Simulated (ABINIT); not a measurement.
## Worked example: self-consistent single point of NaNbSe2 (P6_3/mmc, 8 atoms in the cell) in ABINIT

Level of theory: LDA (PW92), norm-conserving pseudopotentials (PseudoDojo nc-sr-04 LDA standard) (plane waves; ABINIT).

Input as run:

```
# NaNbSe2, PseudoDojo nc-sr-04 LDA standard
pp_dirpath "./"
pseudos "Na.upf, Nb.upf, Se.upf"
acell 3*1.0
rprim
         6.6366167016   -0.0000001386    0.0000000000
        -3.3183082308    5.7474787280    0.0000000000
         0.0000000000    0.0000000000   27.4970004380
natom 8
ntypat 3
znucl 11 41 34
typat 1 1 2 2 3 3 3 3
xred
         0.0000000000    0.0000000000    0.0000000000
         0.0000000000    0.0000000000    0.5000000000
         0.0000000000    0.0000000000    0.2500000000
         0.0000000000    0.0000000000    0.7500000000
         0.3333333333    0.6666666667    0.1388300000
         0.6666666667    0.3333333333    0.8611700000
         0.6666666667    0.3333333333    0.6388300000
         0.3333333333    0.6666666667    0.3611700000
ecut 44
ixc 7
occopt 1
nband 58
kptopt 1
ngkpt 5 5 1
nshiftk 1
shiftk 0 0 0
nstep 80
tolvrs 1.0e-10
diemac 4
prtwf 0
prtden 0
```

Log, with long lists cut:

```
 Symmetries : space group P6_3/m m c (#194); Bravais hP (primitive hexag.)

 -outvars: echo values of preprocessed input variables --------
            acell      1.0000000000E+00  1.0000000000E+00  1.0000000000E+00 Bohr
           diemac      4.00000000E+00
             ecut      4.40000000E+01 Hartree
              ixc           7
         kptrlatt        5    0    0      0    5    0      0    0    1
          kptrlen      2.74970004E+01
            natom           8
            nband          58
            ngfft          40      40     180
             nkpt           5
            nstep          80
             nsym          24
           ntypat           3
            rprim      6.6366167016E+00 -1.3860000000E-07  0.0000000000E+00
                      -3.3183082308E+00  5.7474787280E+00  0.0000000000E+00
                       0.0000000000E+00  0.0000000000E+00  2.7497000438E+01
          spgroup         194
           tolvrs      1.00000000E-10
            typat      1  1  2  2  3  3  3  3
             xred      0.0000000000E+00  0.0000000000E+00 -5.5511151231E-17
                       0.0000000000E+00  0.0000000000E+00  5.0000000000E-01
                       0.0000000000E+00  0.0000000000E+00  2.5000000000E-01
                       0.0000000000E+00  0.0000000000E+00  7.5000000000E-01
                       3.3333333333E-01  6.6666666667E-01  1.3883000000E-01
                       6.6666666667E-01  3.3333333333E-01  8.6117000000E-01
                       6.6666666667E-01  3.3333333333E-01  6.3883000000E-01
                       3.3333333333E-01  6.6666666667E-01  3.6117000000E-01
            znucl       11.00000   41.00000   34.00000

== DATASET  1 ==================================================================

 Exchange-correlation functional for the present dataset will be:
  LDA: Perdew-Wang 92 LSD fit to Ceperley-Alder data - ixc=7
 Citation for XC functional:
  J.P.Perdew and Y.Wang, PRB 45, 13244 (1992)

 Real(R)+Recip(G) space primitive vectors, cartesian coordinates (Bohr,Bohr^-1):
 R(1)=  6.6366167 -0.0000001  0.0000000  G(1)=  0.1506792  0.0869947  0.0000000
 R(2)= -3.3183082  5.7474787  0.0000000  G(2)=  0.0000000  0.1739893  0.0000000
 R(3)=  0.0000000  0.0000000 27.4970004  G(3)=  0.0000000  0.0000000  0.0363676
 Unit cell volume ucvol=  1.0488404E+03 bohr^3
 Angles (23,13,12)=  9.00000000E+01  9.00000000E+01  1.20000000E+02 degrees

 getcut: wavevector=  0.0000  0.0000  0.0000  ngfft=  40  40 180
         ecut(hartree)=     44.000   => boxcut(ratio)=   2.01847

12 -1012 1 -1 1968                            pspcod,pspxc,lmax,lloc,mmax
     nproj     2     2     0

12 -1012 2 -1 1640                            pspcod,pspxc,lmax,lloc,mmax
     nproj     2     2     2

12 -1012 2 -1 1198                            pspcod,pspxc,lmax,lloc,mmax
     nproj     2     2     2

   1.76568905E+04                                ecore*ucvol(ha*bohr**3)

_setup2: Arith. and geom. avg. npw (full set) are   14622.680   14622.676

--- !BeginCycle
solver: {iscf: 7, nstep: 80, nline: 4, wfoptalg: 0, }
tolerances: {tolvrs: 1.00E-10, }
...

     iter   Etot(hartree)      deltaE(h)  residm     vres2
 ETOT  1  -695.78704702329    -6.958E+02 1.302E+00 1.102E+03
 ETOT  2  -700.75842726828    -4.971E+00 2.105E-02 5.922E+03
 ETOT  3  -700.94912971250    -1.907E-01 6.010E-03 3.476E+02
 ETOT  4  -700.95568959860    -6.560E-03 8.048E-03 3.195E+02
 ETOT  5  -700.96559869424    -9.909E-03 4.031E-03 2.508E+00
 ETOT  6  -700.96581055164    -2.119E-04 2.660E-03 1.479E-01
   [... 7 lines left out ...]
 ETOT 14  -700.96584660642    -2.152E-10 2.213E-04 3.050E-08
 ETOT 15  -700.96584660642    -1.592E-12 1.044E-04 2.328E-08
 ETOT 16  -700.96584660646    -3.422E-11 2.108E-04 2.280E-10
 ETOT 17  -700.96584660646    -3.183E-12 7.722E-05 4.816E-10
 ETOT 18  -700.96584660648    -1.626E-11 1.950E-04 1.703E-11

 At SCF step   18       vres2   =  1.70E-11 < tolvrs=  1.00E-10 =>converged.

 Cartesian components of stress tensor (hartree/bohr^3)
  sigma(1 1)=  3.54946238E-05  sigma(3 2)=  0.00000000E+00
  sigma(2 2)=  3.54946242E-05  sigma(3 1)=  0.00000000E+00
  sigma(3 3)= -2.21311245E-05  sigma(2 1)=  8.71011425E-14

 ----iterations are completed or convergence reached----

 reduced coordinates (array xred) for    8 atoms
       0.000000000000      0.000000000000     -0.000000000000
       0.000000000000      0.000000000000      0.500000000000
       0.000000000000      0.000000000000      0.250000000000
       0.000000000000      0.000000000000      0.750000000000
       0.333333333333      0.666666666667      0.138830000000
       0.666666666667      0.333333333333      0.861170000000
       0.666666666667      0.333333333333      0.638830000000
       0.333333333333      0.666666666667      0.361170000000
 cartesian forces (eV/Angstrom) at end:
    1     -0.00000000000000    -0.00000000000000    -0.00000000000000
    2     -0.00000000000000    -0.00000000000000    -0.00000000000000
    3      0.00000000000000     0.00000000000000    -0.00000000000000
    4      0.00000000000000    -0.00000000000000    -0.00000000000000
    5      0.00000000000000    -0.00000000000000     0.00051246668334
    6     -0.00000000000000     0.00000000000000    -0.00051246668334
    7     -0.00000000000000    -0.00000000000000     0.00051246668334
    8     -0.00000000000000    -0.00000000000000    -0.00051246668334
 frms,max,avg= 2.0921365E-04 5.1246668E-04   0.000E+00  0.000E+00  0.000E+00 e/A
 length scales=  1.000000000000  1.000000000000  1.000000000000 bohr
              =  0.529177208590  0.529177208590  0.529177208590 angstroms
 Fermi (or HOMO) energy (hartree) =   0.27991   Average Vxc (hartree)=  -0.41089
 Eigenvalues (hartree) for nkpt=   5  k points:
 kpt#   1, nband= 58, wtk=  0.04000, kpt=  0.0000  0.0000  0.0000 (reduced coord)
  -1.75477   -1.75477   -1.63653   -1.63653   -1.49589   -1.49589   -1.49589   -1.49589
  -1.49586   -1.49586   -1.49586   -1.49586   -1.49555   -1.49555   -1.49555   -1.49555
  -1.49553   -1.49553   -1.49553   -1.49553   -1.49542   -1.49542   -1.49531   -1.49531
  -0.88027   -0.88027   -0.87454   -0.87454   -0.87454   -0.87454   -0.62683   -0.62680
  -0.62640   -0.62640   -0.62640   -0.62640   -0.26997   -0.26573   -0.23517   -0.22883
   0.03212    0.05861    0.12862    0.16985    0.16985    0.17053    0.17053    0.19270
   0.20189    0.20189    0.20289    0.20289    0.24315    0.27991    0.34599    0.34636
   0.34919    0.35041
 prteigrs : prtvol=0 or 1, do not print more k-points.

--- !EnergyTerms
comment             : Components of total free energy in Hartree
kinetic             :  4.05352471621756E+02
hartree             :  1.94303546842678E+02
xc                  : -1.35095302823580E+02
Ewald energy        : -4.04685294172188E+02
psp_core            :  1.68346774644776E+01
local_psp           : -5.60019341459695E+02
non_local_psp       : -2.17656604079925E+02
total_energy        : -7.00965846606475E+02
total_energy_eV     : -1.90742507247587E+04
band_energy         : -8.91492419706629E+01
...

-Cartesian components of stress tensor (GPa)         [Pressure= -4.7915E-01 GPa]
- sigma(1 1)=  1.04428771E+00  sigma(3 2)=  0.00000000E+00
- sigma(2 2)=  1.04428772E+00  sigma(3 1)=  0.00000000E+00
- sigma(3 3)= -6.51120052E-01  sigma(2 1)=  2.56260366E-09

 Calculation completed.
```

The run converged in 18 iterations.

The starting cell comes from a database of computed structures (which also holds hypothetical and non-ambient phases and stackings), without a prior relaxation at this level. Its lattice was rescaled by a random factor within 2.5 % of one.

Cost on one core of a shared machine: roughly 8 min.
